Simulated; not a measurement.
Start from BAs in the zinc blende structure (space group F-43m, No. 216; a = 4.809 Å). Axes: x, y, z lie along the cube axes.

Level of theory: PBE (plane waves to 420 eV, PAW, no SOC).

The change: a pure shear with ε_xy = ε_yx = 0.0143; the atoms relax in the strained cell.

Q: Predict the stress tensor and what it implies for the stiffness.

A: Stress of the strained cell less that of the base (GPa, compression positive):
```
   0.14   -4.15    0.00
  -4.15    0.14    0.00
   0.00    0.00   -0.01
```

Then −Δσ/γ with γ = 2ε = 0.0286 gives secant stiffness values (nonlinear terms included at this strain): C66 ≈ 145 GPa.

As a check, the harmonic strain energy −½ V₀ Δσ:ε is 5.2 meV/atom; the computed energy rise is 5.2 meV/atom.

No phonon test of stability was made.

The program is a quantum-chemistry and plane-wave code.
